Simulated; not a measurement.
## Sc$_{2}$Si$_{2}$O$_{7}$ (space group C2/m, No. 12)

```xyz
11
Lattice="3.2756 -4.2888 0.0000 3.2756 4.2888 0.0000 -1.0586 0.0000 4.6131" Properties=species:S:1:pos:R:3 pbc="T T T"
Sc     3.2756     1.6271     0.0000
Sc     3.2756    -1.6271     0.0000
Si     1.0358     0.0000     1.8755
Si     4.4568     0.0000     2.7376
O      4.1781    -1.3520     3.6377
O      1.3146     1.3520     0.9754
O      1.3146    -1.3520     0.9754
O      4.1781     1.3520     3.6377
O     -0.5293     0.0000     2.3066
O      3.6690     0.0000     1.2919
O      1.8236     0.0000     3.3212
```

The values are results of PBE, scalar-relativistic without spin-orbit coupling, not measurements. Γ-centred 5×5×6 mesh, Fermi–Dirac width 0.05 eV.

The volume per atom is 11.78 Å³ and the density comes out as 3.31 g/cm³. The band gap is 4.33 eV (uncertain: the edges found on the path are not clean extrema) and the total energy is -866.608 eV/atom (σ→0; compares only within this code and set-up).

Stability against distortions was not tested. The final runs are not spin-polarised.
